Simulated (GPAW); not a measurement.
Input and output of a self-consistent single point for ZnCu2GeS4 (I-4, 8 atoms in the cell) (GPAW).

Method of the run: PBE, GPAW PAW datasets PBE (gpaw-data 1.0.1) (plane waves; GPAW).

The change in words: lattice scaled by 0.98. Reference geometry:
```
ZnCu2GeS4
1.0
   -2.68640     2.68640     5.38121
    2.68640    -2.68640     5.38121
    2.68640     2.68640    -5.38121
Cu Zn Ge S
2 1 1 4
Direct
  0.00000   0.00000   0.00000
  0.75000   0.25000   0.50000
  0.25000   0.75000   0.50000
  0.50000   0.50000   0.00000
  0.62900   0.62800   0.51300
  0.11500   0.11600   0.48700
  0.37200   0.88500   0.00100
  0.88400   0.37100   0.99900
```

Reference input (self-consistent single point, DFT PBE, plane waves, GPAW PAW datasets PBE (gpaw-data 1.0.1)): mode = pw; ecut = 850 eV; xc = PBE; kpts = 4 4 4; mesh shift (steps) = 0 0 0; occupations.name = methfessel-paxton; occupations.width = 0.1 eV; occupations.order = 0; nbands = -16; convergence.density = 1e-05 e/electron; convergence.energy = 1e-05 eV/electron; symmetry.symmorphic = false. This run's input differs from it in these lines:

```diff
@@ -5,13 +5,13 @@
 atoms = Atoms(['Cu', 'Cu', 'Zn', 'Ge', 'S', 'S', 'S', 'S'],
-              cell=[[-2.686396, 2.686396, 5.381209],
-                    [2.686396, -2.686396, 5.381209],
-                    [2.686396, 2.686396, -5.381209]],
+              cell=[[-2.632668, 2.632668, 5.273585],
+                    [2.632668, -2.632668, 5.273585],
+                    [2.632668, 2.632668, -5.273585]],
               positions=[[0.000000, 0.000000, 0.000000],
-                         [0.000000, 2.686396, 2.690605],
-                         [2.686396, 0.000000, 2.690605],
-                         [0.000000, 0.000000, 5.381209],
-                         [1.375435, 1.380808, 4.003619],
-                         [1.310961, 1.305588, -1.377590],
-                         [1.380808, -1.375435, 6.758799],
-                         [1.305588, 4.061831, 1.377590]],
+                         [0.000000, 2.632668, 2.636792],
+                         [2.632668, 0.000000, 2.636792],
+                         [0.000000, 0.000000, 5.273585],
+                         [1.347926, 1.353191, 3.923547],
+                         [1.284742, 1.279477, -1.350038],
+                         [1.353191, -1.347926, 6.623623],
+                         [1.279477, 3.980594, 1.350038]],
               pbc=True)
```

The program printed (abridged):

```
     iter     time        total  log10-change:
                         energy   eigst   dens
iter:   1 --:--:--   -35.024285
iter:   2 --:--:--   -34.371907   -0.73  -1.21
iter:   3 --:--:--   -33.516086   -1.54  -1.23
iter:   4 --:--:--   -33.039584   -1.72  -1.29
iter:   5 --:--:--   -33.002609   -1.99  -1.46
   [... 5 lines left out ...]
iter:  11 --:--:--   -32.951461   -2.56  -2.45
iter:  12 --:--:--   -32.952028   -3.71  -3.13
iter:  13 --:--:--   -32.951245   -4.76  -3.12
iter:  14 --:--:--   -32.951267   -4.16  -3.22
iter:  15 --:--:--   -32.951111c  -4.78  -3.42
iter:  16 --:--:--   -32.951114c  -5.90  -3.70
iter:  17 --:--:--   -32.951061c  -5.74  -3.70
iter:  18 --:--:--   -32.951028c  -6.16  -3.77
iter:  19 --:--:--   -32.951009c  -6.00  -3.81
iter:  20 --:--:--   -32.951012c  -6.67  -3.87
iter:  21 --:--:--   -32.951014c  -7.21  -3.94
iter:  22 --:--:--   -32.951012c  -7.05  -3.99
iter:  23 --:--:--   -32.951016c  -5.70  -4.05
iter:  24 --:--:--   -32.951011c  -7.44c -4.37
iter:  25 --:--:--   -32.951007c  -6.60  -4.43
iter:  26 --:--:--   -32.951007c  -7.64c -4.58
iter:  27 --:--:--   -32.951007c  -7.53c -4.71
iter:  28 --:--:--   -32.951007c  -8.38c -4.92
iter:  29 --:--:--   -32.951007c  -7.92c -4.99
iter:  30 --:--:--   -32.951007c  -8.61c -5.16c
Converged after 30 iterations.

Dipole moment: (0.334882, -0.334882, -0.000004) |e|*Ang

Energy contributions relative to reference atoms: (reference = -239432.347778)

Kinetic:        +24.064474
Potential:      -24.288276
External:        +0.000000
XC:             -33.303533
Entropy (-ST):   -0.000225
Local:           +0.576441
SIC:             +0.000000
--------------------------
Free energy:    -32.951119
Extrapolated:   -32.951007

Showing only first 2 kpts
 Kpt  Band  Eigenvalues  Occupancy
  0    29      5.81388    1.99802
  0    30      5.88351    1.96505
  0    31      6.18675    0.02929
  0    32      7.75640    0.00000

  1    29      5.18373    2.00000
  1    30      5.65437    2.00000
  1    31      6.90566    0.00000
  1    32      8.80511    0.00000

Fermi level: 6.03264

Gap: 0.303 eV
Transition (v -> c):
   [... lines left out ...]
  2 Zn    0.00000    0.00000    0.00000
  3 Ge    0.00000    0.00000    0.00000
  4 S    -0.70219   -0.23725    0.62498
  5 S     0.70219    0.23725    0.62498
  6 S    -0.23725    0.70219   -0.62498
  7 S     0.23725   -0.70219   -0.62498

Stress tensor:
    -0.025877     0.000000     0.000000
     0.000000    -0.025877     0.000000
     0.000000     0.000000    -0.023426
Stress (GPa, Voigt): [-4.1459 -4.1459 -3.7532  0.      0.      0.    ]
```

The run converged in 30 iterations. GPAW prints stress with tension positive. Against the reference run the free energy goes up by 11.3 meV/atom, the pressure goes from -0.82 to 4.02 GPa and the largest force goes from 0.877 to 0.970 eV/Å.

The starting cell was generated: these elements placed on a structure prototype, without a prior relaxation; it need not be a known phase or ordering of this composition. Its lattice was rescaled by a random factor within 2.5 % of one. For this run, on top of that: lattice scaled by 0.98. Spin polarisation is off. With a pressure of about 4 GPa the cell is away from its equilibrium volume at this level. The log's line on a gap gives a spacing of levels on this mesh, which the program prints for metals too.

Cost on one core of a shared machine: roughly 6 min.
